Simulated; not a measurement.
A computed series for SrHfO3: pressure series

The reference is SrHfO$_{3}$ (space group Imma, No. 74; a cell from a computed database, its experimental status unchecked).

```cif
data_Hf2O6Sr2
_chemical_formula_sum 'Sr2 Hf2 O6'
_space_group_name_H-M_alt 'P 1'
_space_group_IT_number 1
_cell_length_a 5.75172
_cell_length_b 5.75172
_cell_length_c 5.75172
_cell_angle_alpha 119.814
_cell_angle_beta 90.499
_cell_angle_gamma 119.612
loop_
_space_group_symop_operation_xyz
  'x, y, z'
loop_
_atom_site_label
_atom_site_type_symbol
_atom_site_fract_x
_atom_site_fract_y
_atom_site_fract_z
_atom_site_occupancy
Sr1 Sr 0.23968 0.48968 0.75000 1
Sr2 Sr 0.76032 0.51032 0.25000 1
Hf1 Hf 0.00000 0.00000 0.00000 1
Hf2 Hf 0.50000 0.00000 0.50000 1
O1 O 0.79427 0.50000 0.79427 1
O2 O 0.20573 0.50000 0.20573 1
O3 O 0.20573 0.00000 0.70573 1
O4 O 0.79427 0.00000 0.29427 1
O5 O 0.66918 0.91918 0.75000 1
O6 O 0.33082 0.08082 0.25000 1
```

Cell and atoms are relaxed at each pressure.

Calculations: PBEsol/PAW, spin-orbit coupling left out.

Notes on the quantities. enthalpy: H = E + PV relative to the base's energy.

```json
[
 {"case": "base", "shortest interatomic distance": "2.074 Å", "density": "7.72 g/cm³", "electron mass": "0.39 mₑ along a, 1.9 mₑ along b, 0.46 mₑ along c (at Γ)", "hole mass": "–", "enthalpy": "–"},
 {"case": "pressure −2 GPa", "shortest interatomic distance": "[?]", "density": "7.62 g/cm³", "electron mass": "0.40 mₑ along a, 1.9 mₑ along b, 0.46 mₑ along c (at Γ)", "hole mass": "–", "enthalpy": "-0.17 eV/atom"},
 {"case": "pressure −1 GPa", "shortest interatomic distance": "2.077 Å", "density": "7.67 g/cm³", "electron mass": "0.39 mₑ along a, 1.9 mₑ along b, 0.46 mₑ along c (at Γ)", "hole mass": "0.32 mₑ along a, 3.0 mₑ along b, 0.73 mₑ along c (at Γ)", "enthalpy": "-0.08 eV/atom"},
 {"case": "pressure 0.3 GPa", "shortest interatomic distance": "2.073 Å", "density": "[?]", "electron mass": "0.39 mₑ along a, 1.9 mₑ along b, 0.46 mₑ along c (at Γ)", "hole mass": "0.37 mₑ along a, 2.9 mₑ along b, 0.72 mₑ along c (at Γ)", "enthalpy": "+0.03 eV/atom"},
 {"case": "pressure 0.7 GPa", "shortest interatomic distance": "2.071 Å", "density": "7.75 g/cm³", "electron mass": "0.39 mₑ along a, 1.9 mₑ along b, 0.46 mₑ along c (at Γ)", "hole mass": "0.37 mₑ along a, 2.8 mₑ along b, 0.72 mₑ along c (at Γ)", "enthalpy": "+0.06 eV/atom"},
 {"case": "pressure 1.5 GPa", "shortest interatomic distance": "2.069 Å", "density": "7.79 g/cm³", "electron mass": "0.39 mₑ along a, 1.9 mₑ along b, 0.46 mₑ along c (at Γ)", "hole mass": "0.37 mₑ along a, 2.8 mₑ along b, 0.71 mₑ along c (at Γ)", "enthalpy": "+0.13 eV/atom"},
 {"case": "pressure 3 GPa", "shortest interatomic distance": "2.064 Å", "density": "7.86 g/cm³", "electron mass": "0.39 mₑ along a, 1.9 mₑ along b, 0.46 mₑ along c (at Γ)", "hole mass": "0.37 mₑ along a, 2.7 mₑ along b, 0.70 mₑ along c (at Γ)", "enthalpy": "+0.25 eV/atom"},
 {"case": "pressure 5 GPa", "shortest interatomic distance": "2.058 Å", "density": "7.95 g/cm³", "electron mass": "0.39 mₑ along a, 1.9 mₑ along b, 0.46 mₑ along c (at Γ)", "hole mass": "0.36 mₑ along a, 2.4 mₑ along b, 0.68 mₑ along c (at Γ)", "enthalpy": "+0.42 eV/atom"},
 {"case": "pressure 7.5 GPa", "shortest interatomic distance": "2.050 Å", "density": "8.05 g/cm³", "electron mass": "0.39 mₑ along a, 1.8 mₑ along b, 0.45 mₑ along c (at Γ)", "hole mass": "0.35 mₑ along a, 2.9 mₑ along b, 0.69 mₑ along c (at Γ)", "enthalpy": "+0.62 eV/atom"},
 {"case": "pressure 10 GPa", "shortest interatomic distance": "2.044 Å", "density": "8.15 g/cm³", "electron mass": "0.39 mₑ along a, 1.8 mₑ along b, 0.45 mₑ along c (at Γ)", "hole mass": "0.36 mₑ along a, 2.7 mₑ along b, 0.68 mₑ along c (at Γ)", "enthalpy": "+0.82 eV/atom"}
]
```

Q: What belongs in the blanks?

A: 
- pressure −2 GPa, shortest interatomic distance: 2.081 Å
- pressure 0.3 GPa, density: 7.73 g/cm³

Spin-orbit coupling, missing from the scalar runs, can matter with Hf. The levels and masses belong to the bands next to the band gap. Load acts through the strain it causes; cell and atoms are relaxed under it. Effective masses come from finite differences of ±0.01 Å⁻¹, along the axes of the conventional orthorhombic cell, not of the primitive cell printed above. The hole masses scatter from run to run, most of all along b, so their small changes between neighbouring pressures are no trend. Whether these cells are dynamically stable was not tested. Competing high-pressure phases were not computed.
